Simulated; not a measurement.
We consider GeSe2 (I-42d, No. 122; start mp-10074), described by G0W0@PBEsol (plane waves, hard PAW, contour deformation).

The same calculation (at the PBEsol cell, 26.882 Å³/atom) with different numerical settings; throughout: k mesh 2×2×2:

```json
[
 {"run": "1", "response cutoff (eV)": "70", "empty bands": "394", "quasiparticle gap on the mesh (eV)": "2.180", "quasiparticle gap at Γ (eV)": "2.537", "rough time": "3 core-min"},
 {"run": "2", "response cutoff (eV)": "105", "empty bands": "724", "quasiparticle gap on the mesh (eV)": "2.213", "quasiparticle gap at Γ (eV)": "2.548", "rough time": "6 core-min"},
 {"run": "3", "response cutoff (eV)": "140", "empty bands": "1115", "quasiparticle gap on the mesh (eV)": "2.230", "quasiparticle gap at Γ (eV)": "2.543", "rough time": "10 core-min"},
 {"run": "4", "response cutoff (eV)": "175", "empty bands": "1558", "quasiparticle gap on the mesh (eV)": "2.240", "quasiparticle gap at Γ (eV)": "2.538", "rough time": "30 core-min"},
 {"run": "5", "response cutoff (eV)": "210", "empty bands": "2048", "quasiparticle gap on the mesh (eV)": "2.245", "quasiparticle gap at Γ (eV)": "2.535", "rough time": "50 core-min"}
]
```

In the column quasiparticle gap on the mesh (eV) the first row differs from the last by -0.065 and the next to last by -0.005.

The last row is no converged limit: other settings stay fixed.

Spin–orbit coupling is not included.

Note: filled d or f shells below the valence bands can shift G0W0 gaps through exchange with them, which wasn't tested here.

A start named mp-… is a Materials Project structure, which can be a computed phase never made.
